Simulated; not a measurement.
**Response to strain in Ir**

Take Ir in the fcc (Cu type) structure (space group Fm-3m, No. 225) as the base.

```
CELL_PARAMETERS angstrom
      0.00000     1.93542     1.93542
      1.93542     0.00000     1.93542
      1.93542     1.93542     0.00000
ATOMIC_POSITIONS crystal
  Ir 0.00000 0.00000 0.00000
```

Cartesian axes are those of the cell as printed.

Strains are applied to the cell and any free atomic positions relax; under biaxial strain the out-of-plane vector relaxes too; under stress the whole cell relaxes.

Levels (PAW): PBE (420 eV, no spin-orbit coupling); r2SCAN (500 eV, no spin-orbit coupling); PBE+SOC (420 eV, with spin-orbit coupling).

Pressures by level, all at the geometries relaxed with PBE:

```json
[
 {"case": "base", "PBE": "0.0 GPa", "r2SCAN": "-7.4 GPa", "PBE+SOC": "0.7 GPa"},
 {"case": "biaxial strain +1.28 %, plane normal [001], relaxed out of plane", "PBE": "-5.1 GPa", "r2SCAN": "-12.4 GPa", "PBE+SOC": "-4.3 GPa"},
 {"case": "uniaxial strain ε_xx = −4.76 %", "PBE": "19.7 GPa", "r2SCAN": "12.0 GPa", "PBE+SOC": "20.3 GPa"},
 {"case": "tensor shear ε_xz = −0.55 %", "PBE": "0.1 GPa", "r2SCAN": "-7.3 GPa", "PBE+SOC": "0.8 GPa"},
 {"case": "uniaxial stress, 2 GPa compression along x", "PBE": "0.7 GPa", "r2SCAN": "-6.7 GPa", "PBE+SOC": "1.4 GPa"},
 {"case": "tensor shear ε_yz = +0.39 %", "PBE": "0.0 GPa", "r2SCAN": "-7.3 GPa", "PBE+SOC": "0.7 GPa"}
]
```

Single points use the geometry relaxed with PBE. Their cutoffs differ, which shifts pressures a little. The spin-orbit shifts are approximate. Without a gap, meshes like the base's 21×21×21 leave anisotropic stresses uncertain by several tenths of a GPa, and small strain energies with them. Beyond what the load breaks, stability against distortions was not tested. The runs without spin-orbit coupling are not spin-polarised.
